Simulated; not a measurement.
PBE against r2SCAN: SiC, biaxial strain −3.84 %, plane normal [001], relaxed out of plane

Take SiC in the zinc blende structure (space group F-43m, No. 216; a = 4.380 Å) as the base. Axes: x, y, z lie along the cube axes.

(Cell as relaxed with PBE.)

Levels (PAW): PBE (420 eV, no spin-orbit coupling); r2SCAN (500 eV, spin-orbit coupling left out).

Each level relaxes its own structure.

```json
[
 {"base": "volume per atom", "PBE": "10.50 Å³", "r2SCAN": "10.33 Å³"},
 {"base": "lattice parameter a", "PBE": "4.380 Å", "r2SCAN": "4.356 Å"},
 {"base": "band gap", "PBE": "1.37 eV", "r2SCAN": "1.71 eV"}
]
```

It is then changed as follows: biaxial strain −3.84 %, plane normal [001], relaxed out of plane (Cartesian); in-plane vectors clamped, the third vector and the atoms free.

| quantity | PBE | r2SCAN |
|---|---|---|
| band gap | 0.97 eV | 1.31 eV |
| shortest interatomic distance | 1.864 Å | 1.854 Å |
| pressure (mean of the normal stresses, compression positive) | 12.47 GPa | 13.51 GPa |

PBE's band gap lies 0.34 eV below r2SCAN's; PBE's shortest interatomic distance lies 0.010 Å above r2SCAN's (0.6 %); PBE's pressure lies 1.034 GPa below r2SCAN's. Neither level is exact; r2SCAN is the comparison here, not a measurement.

Whether these cells are dynamically stable was not tested.
